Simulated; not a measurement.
**Response to strain in CaSe**

Consider CaSe in the rock salt structure (space group Fm-3m, No. 225; a = 5.869 Å).

Strains are applied to the cell and any free atomic positions relax.

The values are results of DFT with PBEsol, PAW potentials and a 420 eV plane-wave cutoff, scalar-relativistic without spin-orbit coupling, not measurements.

```tsv
change	width of the top valence band	electron mass	volume per atom	pressure
base	1.75 eV	1.4 mₑ along k, 0.27 mₑ across (at X)	25.26 Å³	0.0 kbar
isotropic strain −3.00 %	1.97 eV	1.4 mₑ along k, 0.24 mₑ across (at X)	23.06 Å³	57.4 kbar
isotropic strain −2.50 %	1.93 eV	1.4 mₑ along k, 0.25 mₑ across (at X)	23.42 Å³	46.2 kbar
isotropic strain −1.50 %	1.85 eV	1.4 mₑ along k, 0.26 mₑ across (at X)	24.14 Å³	25.9 kbar
isotropic strain −1.00 %	1.82 eV	1.4 mₑ along k, 0.26 mₑ across (at X)	24.51 Å³	16.7 kbar
isotropic strain −0.50 %	1.78 eV	1.4 mₑ along k, 0.27 mₑ across (at X)	24.89 Å³	8.0 kbar
isotropic strain +0.50 %	1.71 eV	1.4 mₑ along k, 0.28 mₑ across (at X)	25.64 Å³	-7.6 kbar
isotropic strain +1.00 %	1.68 eV	1.4 mₑ along k, 0.28 mₑ across (at X)	26.03 Å³	-14.6 kbar
isotropic strain +1.50 %	1.65 eV	1.4 mₑ along k, 0.28 mₑ across (at X)	26.42 Å³	-21.2 kbar
isotropic strain +2.00 %	1.62 eV	1.4 mₑ along k, 0.29 mₑ across (at X)	26.81 Å³	-27.4 kbar
```

The levels and masses belong to the bands next to the band gap. Effective masses come from finite differences of ±0.01 Å⁻¹. Along k means along the line from Γ to the band edge. No phonon test of stability was made.
